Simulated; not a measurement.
A structure of BN 8H (hchhhchh) (a stacking that need not occur in nature) off equilibrium:

```xyz
16
Lattice="2.5631 0.0000 0.0000 -1.2815 2.2197 0.0000 0.0000 0.0000 16.7418" Properties=species:S:1:pos:R:3 pbc="T T T"
B      0.0000     0.0000     0.0000
N      0.0000     0.0000     1.5695
B      0.0000     2.9596     2.0927
N      0.0000     2.9596     3.6623
B      0.0000     1.4798     4.1854
N      0.0000     1.4798     5.7550
B      0.0000     2.9596     6.2782
N      0.0000     2.9596     7.8477
B      0.0000     1.4798     8.3709
N      0.0000     1.4798     9.9404
B      0.0000     2.9596    10.4636
N      0.0000     2.9596    12.0331
B      0.0000     0.0000    12.5563
N      0.0000     0.0000    14.1259
B      0.0000     2.9596    14.6491
N      0.0000     2.9596    16.2186
```

All values below come from PBE (plane waves to 420 eV, PAW). Scalar-relativistic, without spin–orbit coupling. Its k-point mesh 9×9×2, Fermi–Dirac width 0.01 eV.

Question: What forces act on the atoms (eV/Å, in the order given), and what is the pressure?

Answer: 
```tsv
atom	Fx	Fy	Fz
B1	0.000	0.000	0.041
N2	0.000	0.000	0.174
B3	0.000	0.000	0.116
N4	0.000	0.000	-0.191
B5	0.000	0.000	-0.120
N6	0.000	0.000	-0.019
B7	0.000	0.000	0.028
N8	0.000	0.000	-0.028
B9	0.000	0.000	0.041
N10	0.000	0.000	0.174
B11	0.000	0.000	0.116
N12	0.000	0.000	-0.191
B13	0.000	0.000	-0.120
N14	0.000	0.000	-0.019
B15	0.000	0.000	0.028
N16	0.000	0.000	-0.028
```

Pressure: 0.77 GPa.
